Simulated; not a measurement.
**SnSe: Se → S**

Consider SnSe in the GeS type structure (space group Pnma, No. 62; a = 11.536 Å, b = 4.121 Å, c = 4.578 Å; layered, stacked along the Cartesian x axis).

Perturbation: every Se is replaced by S; the structure is relaxed again.

Computed with r2SCAN+rVV10 (PAW, spin-orbit coupling left out). Settings: 3×8×8 k-points, 0.05 eV Fermi–Dirac smearing, for the changed cell.

```csv
quantity,base,changed,shift
volume per atom,27.20 Å³,24.57 Å³,-2.637 Å³
density,6.03 g/cm³,5.10 g/cm³,-0.937 g/cm³
shortest interatomic distance,2.757 Å,2.635 Å,-0.1213 Å
band gap,0.89 eV,1.02 eV,+0.13 eV
gap character,"indirect, k = (0, 0, 0.429) in the run's primitive reciprocal basis → Y–Γ (33 % along)","indirect, Γ–Z (83 % along) → Y–Γ (33 % along)",–
smallest direct gap,1.18 eV,1.35 eV,+0.162 eV
width of the top valence band,1.54 eV,1.72 eV,+0.18 eV
electron mass,"1.1 mₑ along a, 0.16 mₑ along b, 0.18 mₑ along c (off the special points)","0.81 mₑ along a, 0.18 mₑ along b, 0.24 mₑ along c (off the special points)",–
```

Masses are band curvatures over ±0.01 Å⁻¹ around the edge. Stability against distortions was not tested.
